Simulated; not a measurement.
# Response to strain in PtS2

Base system: PtS2 in the CdI2 type structure (space group P-3m1, No. 164; a = 3.560 Å, c = 4.382 Å; layered; relaxed with 0.1 eV smearing). At this level the layers are pulled much too close together: c is far shorter than measured, and the cell is metallic, whereas real bulk PtS2 is a semiconductor. The response along z is that of this collapsed stacking. Axes: x lies along a and z along c of the hexagonal cell.

Strains are applied to the cell and any free atomic positions relax.

Calculations: PBEsol-D3(BJ), PAW, 420 eV (no spin-orbit coupling).

Notes on the quantities. energy relative to the base: free energy F; pressure: mean of the normal stresses, compression positive.

```tsv
change	energy relative to the base	shortest interatomic distance	pressure
base	0 meV/atom	2.374 Å	0.0 GPa
uniaxial strain ε_zz = −3.00 %	+4.4 meV/atom	2.368 Å	2.2 GPa
uniaxial strain ε_zz = −2.00 %	+1.9 meV/atom	2.371 Å	1.4 GPa
uniaxial strain ε_zz = −1.50 %	…	…	…
uniaxial strain ε_zz = −1.00 %	+0.4 meV/atom	2.373 Å	0.6 GPa
uniaxial strain ε_zz = −0.50 %	+0.1 meV/atom	2.373 Å	0.3 GPa
uniaxial strain ε_zz = +1.00 %	+0.4 meV/atom	2.376 Å	-0.6 GPa
uniaxial strain ε_zz = +1.50 %	+0.9 meV/atom	2.377 Å	-0.8 GPa
uniaxial strain ε_zz = +2.00 %	+1.5 meV/atom	2.377 Å	-1.1 GPa
uniaxial strain ε_zz = +2.50 %	+2.3 meV/atom	2.378 Å	-1.3 GPa
```

Question: Some entries are withheld; estimate them.

Answer: 
- uniaxial strain ε_zz = −1.50 %, energy relative to the base: +1.0 meV/atom
- uniaxial strain ε_zz = −1.50 %, shortest interatomic distance: 2.372 Å
- uniaxial strain ε_zz = −1.50 %, pressure: 1.0 GPa

Stability against distortions was not tested. The final runs are not spin-polarised.
